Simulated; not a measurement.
Consider this model of liquid or glassy (it is in mid-quench) B₃₂N₃₂C₄. The frame is taken from the quench, at a set temperature of 2755 K (mean kinetic temperature of the ramp that ends there 2828 K), run with the CHGNet potential and a short-range wall. N atoms were pushed apart under 1.9 Å during the dynamics, to hinder bonds among them. The volume is set by the preparation, not predicted. It is a model cell: composition and starting density were chosen by hand, and all elements were melted together. Levels lie close to the Fermi energy in this frame, and no moments were tried. The stretch lasted under a few ps.

```
CELL_PARAMETERS angstrom
      8.85962     0.00000     0.00000
      0.00000     8.85962     0.00000
      0.00000     0.00000     8.85962
ATOMIC_POSITIONS crystal
  B  0.50932 0.86809 0.37420
  B  0.13118 0.67728 0.69932
  B  0.00470 0.92566 0.15408
  B  0.59915 0.51491 0.62600
  B  0.85090 0.12618 0.06242
  B  0.03390 0.05944 0.65924
  B  0.22866 0.02205 0.05131
  B  0.37075 0.17002 0.37496
  B  0.33236 0.49361 0.07823
  B  0.11081 0.15573 0.42311
  B  0.45480 0.76343 0.62927
  B  0.64117 0.50647 0.09915
  B  0.55047 0.98574 0.68317
  B  0.80212 0.82001 0.45908
  B  0.26312 0.90897 0.31400
  B  0.06712 0.86608 0.53283
  B  0.16292 0.30933 0.03803
  B  0.67659 0.25497 0.93968
  B  0.10332 0.44875 0.81878
  B  0.74636 0.91883 0.22310
  B  0.15878 0.28672 0.69294
  B  0.41508 0.84811 0.89871
  B  0.14741 0.36877 0.26743
  B  0.95085 0.19721 0.83811
  B  0.43242 0.43267 0.32355
  B  0.38948 0.46719 0.68113
  B  0.13535 0.89900 0.81698
  B  0.89926 0.63659 0.62948
  B  0.49983 0.67227 0.17739
  B  0.92720 0.67355 0.12703
  B  0.74456 0.49757 0.42917
  B  0.62969 0.30026 0.28164
  N  0.26729 0.40234 0.70705
  N  0.40254 0.77470 0.28523
  N  0.74790 0.59854 0.59704
  N  0.94064 0.76582 0.46375
  N  0.56205 0.43409 0.76795
  N  0.04134 0.30595 0.81668
  N  0.76948 0.58266 0.12255
  N  0.14060 0.16113 0.58473
  N  0.26250 0.91620 0.90145
  N  0.67424 0.85174 0.34968
  N  0.67677 0.06957 0.61381
  N  0.14991 0.82769 0.65117
  N  0.21084 0.21037 0.32565
  N  0.89872 0.81722 0.08165
  N  0.41711 0.01050 0.37705
  N  0.48831 0.58441 0.05237
  N  0.18426 0.47641 0.98109
  N  0.46386 0.28208 0.29094
  N  0.69224 0.36352 0.40692
  N  0.20681 0.17055 0.03799
  N  0.45551 0.87360 0.72727
  N  0.00321 0.59179 0.74955
  N  0.52649 0.90819 0.00273
  N  0.15038 0.94608 0.17942
  N  0.01344 0.01272 0.78994
  N  0.98990 0.00507 0.45381
  N  0.98491 0.44442 0.28480
  N  0.66530 0.35345 0.10952
  N  0.79841 0.17210 0.91321
  N  0.88614 0.04051 0.19055
  N  0.45146 0.60887 0.63594
  N  0.30423 0.49023 0.24391
  C  0.66266 0.19862 0.63112
  C  0.61730 0.30091 0.78571
  C  0.91223 0.54751 0.23286
  C  0.61992 0.95999 0.09623
```

These are PBE, scalar-relativistic without spin-orbit coupling (plane waves to 420 eV, PAW) values and carry that method's errors. Sampling: the zone centre alone; Fermi-Dirac width 0.1 eV; no spin polarisation. One k-point is coarse where levels lie close to the Fermi energy, as here: forces can move by some tenths of an eV/Å on a denser mesh.

Q: What static pressure (without the ions' kinetic part) does the frame have on this sampling and cutoff?

A: 2.84 GPa

Q: Predict the force on each atom.

A: 
```
atom     Fx     Fy      Fz
----  -----  -----  ------
B1    -1.62   0.38   -0.04
B2    -1.36   0.87    0.92
B3    -5.15  -1.32   -0.98
B4     0.59   2.75    3.37
B5    -0.95  -1.63    1.46
B6     1.61   2.22  -10.86
B7    -1.42  -2.18   -0.99
B8     0.23  -0.44   -3.78
B9    -1.25   2.94    0.50
B10   -3.26  -4.66    4.72
B11    0.62  -2.96   -4.22
B12   -2.36   0.53   -1.57
B13    2.55   0.64   -2.19
B14   -3.41   1.17   -2.86
B15    2.60  -0.51   -2.70
B16   -5.50   2.25   -7.83
B17    0.85   3.90    0.26
B18   -3.63   4.55    2.23
B19    1.70   5.16    2.27
B20    0.48   1.62   -4.46
B21    1.89  -1.58   -1.50
B22   -0.13   2.98   -0.69
B23    0.19   1.33    0.29
B24   -4.93  -7.14    2.03
B25   -1.77   0.78   -2.17
B26    7.21   3.56    0.47
B27   -0.67   2.06   -2.80
B28   -0.38  -0.45   -1.70
B29   -3.28   2.25    3.74
B30   -4.12  -0.39   -0.45
B31    1.50   2.87    2.82
B32   -1.48   0.78   -4.01
N33   -8.27  -3.73    0.51
N34    1.90  -0.85   -0.79
N35   -1.67  -2.86   -3.59
N36    3.34  -4.01    5.65
N37   -1.89   1.41   -3.68
N38    2.22   1.92   -2.70
N39    3.89   2.72    1.72
N40   -0.68   2.70    3.37
N41    0.64  -0.10    4.43
N42    3.54  -0.46    3.55
N43   -1.80  -9.89    0.14
N44    3.30  -3.53    4.77
N45    0.04   3.98   -0.46
N46    2.50   1.80    0.80
N47   -3.82   0.77    0.42
N48   -0.82  -2.12   -1.12
N49    0.54  -2.78    0.45
N50    2.15  -2.15    2.51
N51    1.58  -0.59    1.34
N52    0.78  -0.04   -1.71
N53    0.76   1.97    4.24
N54    2.48  -0.02   -1.10
N55    2.14   1.54    1.84
N56    7.17  -0.89    2.57
N57   -2.02  -0.68    8.06
N58    2.73   2.24    1.57
N59    5.23  -7.23    1.82
N60   -0.51  -7.00   -1.06
N61    8.12  -3.40    2.26
N62   -2.31   2.89   -1.22
N63   -0.24   0.99   -2.07
N64   -2.71  -2.27   -0.74
C65   -1.22  10.13    4.60
C66    0.37  -3.51   -1.19
C67   -0.64   2.64   -1.83
C68   -2.20  -1.92   -2.62
```
(forces in eV/Å)
